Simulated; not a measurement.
## ZnInGaO4: O → C

The reference is an ordered model of ZnInGaO₄ (space group R3m, No. 160; a = 3.311 Å, c = 25.762 Å (hexagonal axes)), with Ga and Zn on separate layers; in the real crystal they share sites at random.

Modification: full substitution O → C, then cell and atoms are relaxed.

Level of theory: r2SCAN, PAW, cutoff 500 eV, no spin-orbit coupling. Settings: 17×17×17 k-points, 0.05 eV Fermi–Dirac smearing, for the changed cell.

```yaml
volume_per_atom: 12.04 Å³ (base 11.64 Å³)
c/a ratio: 10.781 (base 7.781)
space_group: R3m (No. 160) (base R3m (No. 160))
shortest_interatomic_distance: 3.396 bohr (base 3.612 bohr)
band_gap: zero (base 1.77 eV)
```

Stability against distortions was not tested. As relaxed here, ZnInGaC4 is a hypothetical phase, not in the database extracts checked. The final runs are not spin-polarised. ZnInGaC4 changed shape or symmetry markedly on relaxing and may have left the parent's structure type.
